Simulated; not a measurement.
## How the equilibrium lattice constant a of Zn4TeS3 (model structure, P-4m2, No. 115, 8 atoms in the cell) moves with the method

No measured value is used here.

| level (code) | value (Å) |
|---|---|
| LDA | 3.883 |
| PBE | ? |
| PBEsol | 3.927 |
| r²SCAN | 3.956 |

**Question.** Complete the blanks.

**Answer.** 
- PBE, value (Å): 3.992

Cutoffs differ between the levels. The program's density-functional and Hartree–Fock values are scalar-relativistic unless marked +SOC, with PAW data made under PBE.

A model structure was made by putting elements into a prototype or built by hand; it is no filed structure, need not be a known phase, and can be a saddle point held by its symmetry.
